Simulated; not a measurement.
Functionals compared on a 2x2 cell of the clean (0001) surface of hexagonal WC (cut with top plane W), in the program (plane waves, PAW). The structure was relaxed with PBE; the other rows are single points on it. Cutoff 420 eV (500 eV for r2SCAN).

Model: 28-atom slab, 8.4 Å thick at the start (thin: gaps and levels are the slab's own), 6x6x1 mesh, Fermi-Dirac 0.1 eV, dipole correction, 12 atoms held, the rest relaxed; held to the start's symmetry, so lower structures may exist; no spin, no spin-orbit, no U. These notes are the PBE run's.

| functional | work function of the top face (eV) | rough cost of the single point |
|---|---|---|
| PBE | 4.90 | – |
| RPBE | … | around 2.0 core-minutes (rough) |
| r2SCAN | 5.07 | around 4 core-minutes (rough) |

Problem. Some entries are withheld; supply them.

Solution. 
- RPBE, work function of the top face (eV): 4.78

The program is an electronic-structure code.
